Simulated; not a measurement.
Input and output of a self-consistent single point for MnO (R3m, 4 atoms in the cell) (unnamed code).

Computed with PBE+U, norm-conserving files (source: dft) (plane waves; the unnamed code).

The change in words: lattice scaled by 0.98; basis.ecutwfc: 30.9 Ry → 95.9 Ry; hamiltonian.pseudopotentials: {kind: paw} (the program's default PAW files) → {kind: nc, source: dft}. Reference geometry:
```
CELL_PARAMETERS angstrom
      4.41780     2.20890     2.20890
      2.20890     4.41780     2.20890
      2.20890     2.20890     4.41780
ATOMIC_POSITIONS crystal
  Mn 0.00327 0.00327 0.00327
  Mn 0.50000 0.50000 0.50000
  O  0.25000 0.25000 0.25000
  O  0.75000 0.75000 0.75000
```
Moments meant for the start (each program seeds them in its own way; μB, in the order of the atoms Mn Mn O O): 5.0 -5.0 0.0 0.0.

Reference input (self-consistent single point, DFT, PBE+U, plane waves, default PAW files): basis.ecutwfc = 30.9 Ry; kpoints.mp_grid.grid = 6 6 6; hamiltonian.xc = pbe; hamiltonian.pseudopotentials = {kind: paw} (the program's default PAW files); hamiltonian.hubbard.sites = [{species: Mn, l: d, u_eff: 3.9}] eV; magnetization.spin_polarized = true; scf.occupations.method = fermi_dirac; scf.occupations.width = 0.0007 Ry. This run's input differs from it in these lines:

Unnamed-code input:
```diff
@@ -3,5 +3,5 @@
   lattice:
-    - [4.41780000, 2.20890000, 2.20890000]
-    - [2.20890000, 4.41780000, 2.20890000]
-    - [2.20890000, 2.20890000, 4.41780000]
+    - [4.32944400, 2.16472200, 2.16472200]
+    - [2.16472200, 4.32944400, 2.16472200]
+    - [2.16472200, 2.16472200, 4.32944400]
   atoms:
@@ -12,3 +12,3 @@
 basis:
-  ecutwfc: 30.9 Ry
+  ecutwfc: 95.9 Ry
 kpoints:
@@ -19,3 +19,4 @@
   pseudopotentials:
-    kind: paw
+    kind: nc
+    source: dft
   hubbard:
```

Log, with long lists cut:

```
SCF iter   1: F=—  HF=-7053.178062 eV  |F-HF|=—  |Δ(HF+E_count)|=         —  Δρ=1.37e-1 (↑1.37e-1 ↓1.37e-1)  dr2=1.01e1  dr2_m=3.83e0  M=0.000 μB ∫|m|=9.054 μB  β_m=1.00  ethr=3.10e-3  ⟨swp⟩=5.2  Hψ=8222  notcnv=0  defer=10
all-band conjugate gradients solve this SCF's bands
preconditioner: auto → none
   [... lines left out ...]
iter 11 met the thresholds in force, and the SCF goes on: an eigenvalue changes by 0.96 meV, over its tolerance of 0.50 meV (output.eigenvalues, Limitations)
SCF iter  11: F=-7051.090559 eV  HF=-7051.090559 eV  |F-HF|=5.22e-8  |Δ(HF+E_count)|=   2.23e-8  Δρ=1.18e-5 (↑1.18e-5 ↓1.09e-5)  dr2=6.48e-8  dr2_m=1.89e-9  M=0.000 μB ∫|m|=9.351 μB  β_m=0.61  ethr=2.38e-10  ⟨swp⟩=10.4  Hψ=10291  notcnv=0
SCF iter  12: F=-7051.090559 eV  HF=-7051.090559 eV  |F-HF|=9.03e-9  |Δ(HF+E_count)|=   1.68e-8  Δρ=5.01e-6 (↑4.82e-6 ↓5.01e-6)  dr2=1.17e-8  dr2_m=2.86e-10  M=0.000 μB ∫|m|=9.351 μB  ethr=1.54e-10  ⟨swp⟩=2.0  Hψ=6229  notcnv=0
SCF 1 converged in 12 iterations: F = -7051.090559 eV  dr2 = 1.17e-8
an eigenvalue changed by more than its tolerance at an iteration that met the thresholds in force, so the SCF went on 1 time …
Magnetization: 0.0000 μB (21.0000 up, 21.0000 down)
Absolute magnetization: 9.3508 μB (∫|ρ↑−ρ↓|)
Spin contamination: 4.9012 ħ² per cell (⟨S²⟩ above its minimum at these occupations)
Per-site moments (μB) at R_I (Å): [(4.1347998268602755, 0.8814332794627591), (-4.160369698786358, 0.8929478249999997), (-0.005584166467528417, 0.8929478249999999), (0.005594216693655943, 0.8814332794627591)]
Free energy (F): -7051.090559 eV
Internal energy: -7051.090559 eV  (E = F + TS)
E sigma→0 (E₀):  -7051.090559 eV
Fermi energy:    14.407723 eV
--- Forces (eV/Å), atoms counted from 1 ---
   [... lines left out ...]
--- Stress (GPa, compression-positive) ---
       22.225547      -1.500299      -1.500299
       -1.500299      22.225547      -1.500299
       -1.500299      -1.500299      22.225547
  P = ⅓ Tr σ = 22.2255 GPa (222.255 kbar)
  The stress holds the Pulay correction. Without it, at fixed plane waves, as pw.x and ABINIT print it: P = 22.1988 GPa
Occupation matrices written to occupation_matrices
```

The run converged in 12 iterations. 

The starting cell has typed, rounded lattice constants, without a prior relaxation at this level. Its lattice was rescaled by up to half a per cent. One atom was moved a little off its site on purpose. For this run, on top of that: lattice scaled by 0.98. The magnetic order is the one reached from the typed start; others were not searched systematically. With U or open f shells several self-consistent states can exist. The unnamed code's pressure includes its estimate of the finite-basis (Pulay) stress. The cutoff lies below the one recommended for these files.

These are the values that this program gave, and no reference: magnets with a U can end in a higher state.
